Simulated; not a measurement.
## A computed series for hypothetical Fm-3m WGe2: thickness series

The parent structure is WGe₂ (space group Fm-3m, No. 225; a hypothetical phase, not in the database extracts checked).

```
CELL_PARAMETERS angstrom
      0.00000     3.02420     3.02420
      3.02420     0.00000     3.02420
      3.02420     3.02420     0.00000
ATOMIC_POSITIONS crystal
  W  0.00000 0.00000 0.00000
  Ge 0.25000 0.25000 0.25000
  Ge 0.75000 0.75000 0.75000
```

Cartesian axes are those of the cell as printed.

Free-standing slabs (3 atom(s) a layer) normal to [111] with 15 Å of vacuum; in-plane cell held at bulk.

Level of theory: PBEsol, without spin-orbit coupling.

| case | band gap | change of the spacing d12 from its bulk value of 0.873 Å | shortest interatomic distance | thickness between the outermost nuclei | change of the spacing d23 from its bulk value of 0.873 Å |
|---|---|---|---|---|---|
| base | zero | – | 2.619 Å | – | – |
| 1 layer | 0.08 eV | +5.0 % | 2.634 Å | 1.83 Å | – |
| 2 layers | zero | -55.4 % | 2.500 Å | 4.61 Å | +49.9 % |
| 3 layers | zero | 0.0 % | 2.543 Å | 8.51 Å | -8.4 % |
| 4 layers | zero | -28.7 % | 2.475 Å | 11.45 Å | +40.4 % |
| 5 layers | zero | -39.8 % | 2.478 Å | 14.66 Å | +38.7 % |
| 6 layers | zero | -31.2 % | 2.479 Å | 17.70 Å | +40.5 % |

With W present, leaving out spin-orbit coupling can change the band edges. No phonon test of stability was made, but the fluorite structure is not the stable one here: in the 6-layer slab atoms move by up to 0.94 Å, and its energy per atom ends below that of the bulk parent. The large changes of spacing therefore show slabs leaving the fluorite structure, not an ordinary surface relaxation. The 3-layer slab keeps nearly the bulk spacings at its surface and may sit in a different local minimum, so the rows are no smooth trend with thickness. All final runs are without spin polarisation. WGe2 has a high density of states at the Fermi level and may be magnetic at this level. The bulk bands overlap by 1.35 eV, so the parent is a clear metal at this level; the small gap of the single layer may depend on the functional.
